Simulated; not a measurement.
Density of states of GaAs (F-43m) below the valence band maximum, the program with HSE06 with spin-orbit coupling, rigid bands; cell volume 45.3 Å³.

(energy from edge (eV), 10⁻³ states/eV/cell): (0.006, 10.9); (0.031, 25.0); (0.056, 36.0); (0.081, 46.9); (0.106, 58.3); (0.131, 70.8); (0.156, 83.8); (0.181, 97.5); (0.206, 112); (0.231, 127); (0.256, 143); (0.281, 158); (0.319, 182); (0.344, 197); (0.369, 213); (0.394, 229); (0.419, 243); (0.444, 258); (0.469, 272); (0.494, 285); (0.519, 299); (0.544, 313); (0.569, 327); (0.594, 340)

Problem. What effective density of states at 300 K does this give (∫ g(E) exp(−E/k_BT) dE, both spins, divided by the cell's size)?

Solution. 1.2e19 cm⁻³, a density-of-states mass of 0.62 mₑ, valleys and band degeneracy included.

Geometry: cell and atoms relaxed with PBEsol.
